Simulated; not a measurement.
# How far to go with the k-point mesh: Hf (P-3m1, 2 atoms in the cell)

```
Hf
1.0
    1.60298    -2.77643     0.00000
    1.60298     2.77643     0.00000
    0.00000     0.00000     5.07525
Hf
2
Direct
  0.33333   0.66667   0.25985
  0.66667   0.33333   0.75000
```

Method of the run: PBE, PAW files (plane waves).

Base settings: basis.ecutwfc = 420 eV; kpoints.mp_grid.grid = 12 12 7; hamiltonian.xc = pbe; hamiltonian.pseudopotentials = {kind: paw} (the program's default PAW files); scf.occupations.method = fermi_dirac; scf.occupations.width = 0.1 eV.

The second cell is the first with its lattice scaled by 0.98.

Only quantities that move along the ladder and can be compared are tabulated.

The count of work is k-points × plane waves × bands × iterations; it is no time. Core times come from one kind of shared machine, to one figure; runs under 30 s give none.

The starting cell has typed, rounded lattice constants, without a prior relaxation at this level. Its lattice was rescaled by up to half a per cent. One atom was moved a little off its site on purpose. The program's pressure includes its estimate of the finite-basis (Pulay) stress.

```csv
kpoints.mp_grid.grid,free energy less the last step's (meV/atom),energy of the compressed cell less the first (meV/atom),pressure (GPa),largest difference of a force vector from the last step's (eV/Å),count of work / last,core time / last (rough)
2 2 1,-457.96,5.24,-1.93,0.090,0.00069,–
2 2 2,-398.75,-55.24,-8.56,0.321,0.0014,–
3 3 2,-22.40,22.02,-0.73,0.061,0.0023,–
4 4 2,31.46,25.41,-0.46,0.118,0.0028,–
4 4 3,18.51,32.52,0.33,0.018,0.0031,–
5 5 3,-3.82,23.97,-0.55,0.027,0.0042,–
6 6 3,17.62,32.33,0.43,0.011,0.0059,–
6 6 4,7.74,28.28,0.04,0.033,0.0083,–
7 7 4,0.06,28.54,-0.01,0.001,0.0097,–
8 8 4,-4.18,25.98,-0.30,0.007,0.012,–
8 8 5,-1.13,27.75,-0.10,0.004,0.014,–
9 9 5,-0.57,26.73,-0.17,0.005,0.017,–
10 10 6,0.51,27.78,-0.07,0.003,0.025,–
11 11 6,-0.08,27.99,-0.05,0.001,0.029,–
12 12 7,0.06,27.68,-0.09,0.002,0.039,–
14 14 8,0.02,27.50,-0.10,0.000,0.058,–
15 15 9,0.01,27.50,-0.10,0.001,0.073,–
17 17 9,-0.08,27.55,-0.10,0.000,0.090,–
19 19 10,0.00,27.53,-0.10,0.000,0.12,–
21 21 12,0.01,27.57,-0.09,0.000,0.18,–
23 23 13,-0.01,27.55,-0.10,0.000,0.23,–
26 26 14,0.00,27.56,-0.09,0.000,0.31,0.2
28 28 16,0.00,27.56,-0.09,0.000,0.41,0.4
31 31 17,0.00,27.55,-0.09,0.000,0.52,0.4
35 35 19,0.00,27.55,-0.09,0.000,0.73,0.7
39 39 21,0.00,27.55,-0.09,0.000,1.0,1
```

Coarsest kpoints.mp_grid.grid that holds the forces within 0.01 eV/Å of the last step, with all finer ones: 7 7 4, at 0.0097 of the last step's count of work; the step before is off by 0.033 eV/Å.

Coarsest kpoints.mp_grid.grid that holds the free energy within 5 meV/atom of the last step, with all finer ones: 7 7 4, at 0.0097 of the last step's count of work; the step before is off by 7.7 meV/atom.

Coarsest kpoints.mp_grid.grid that holds the energy of the compressed cell less the first within 0.5 meV/atom of the last step, with all finer ones: 10 10 6, at 0.025 of the last step's count of work; the step before is off by 0.83 meV/atom.

The energy difference between the two cells stays within 1 meV/atom of the last step's from 8 8 5 on, the total only from 9 9 5 on: much of the error is common to both cells and cancels.

Keys are those of the program.
